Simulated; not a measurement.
Band offset of CaO/YN (001) on CaO by the potential line-up, from a (001) superlattice of 14 layers of CaO and 6 of YN (both in the rock salt type), in-plane lattice that of CaO; the cell holds Ca14O14Y6N6. Offsets are the edge of YN less that of CaO.

Methods: PBE (plane waves to 420 eV, PAW); HSE06 (plane waves to 420 eV, PAW). Geometries and values that name no level are of the first. Scalar-relativistic, without spin–orbit coupling; PBE gaps are too small against experiment. Its k-point mesh 9×9×1, Fermi–Dirac width 0.01 eV. HSE06 ran on meshes of its own (5×5×1, 6×6×4); its edges and gaps are taken over the mesh and over extra points off it, mostly where PBE has its edges.

```json
[
 {"quantity (eV)": "valence edge over the bulk's mean potential (HSE06)", "CaO": "2.710", "YN": "6.738"},
 {"quantity (eV)": "conduction edge over the same (HSE06)", "CaO": "8.023", "YN": "7.760"}
]
```

In the superlattice the mean electrostatic potential energy in YN lies -1.546 eV against that in CaO (PBE).

Q: Work out the offsets and the type of alignment.

A: Valence: 6.738 − (2.710) + (-1.546) = +2.482 eV. Conduction: 7.760 − (8.023) + (-1.546) = -1.809 eV. The junction is type I (straddling).
